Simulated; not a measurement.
**Smallest direct gap on the k points sampled of wurtzite BN (high-pressure phase) at several levels of theory**

No measured value is used here.

All levels are at the same published cell, with nothing relaxed.

Put these levels in order of the smallest direct gap on the k points sampled that they give for wurtzite BN (high-pressure phase), smallest first: LDA, PBE, r²SCAN.

LDA (8.23 eV), PBE (8.36 eV), r²SCAN (9.06 eV)

At these levels the smallest gap is indirect and lower: PBE 5.22, r²SCAN 5.77, LDA 4.99 eV. Computed values are for a static lattice. Cutoffs differ between the levels. The program's density-functional and Hartree–Fock values are scalar-relativistic unless marked +SOC, with PAW data made under PBE.
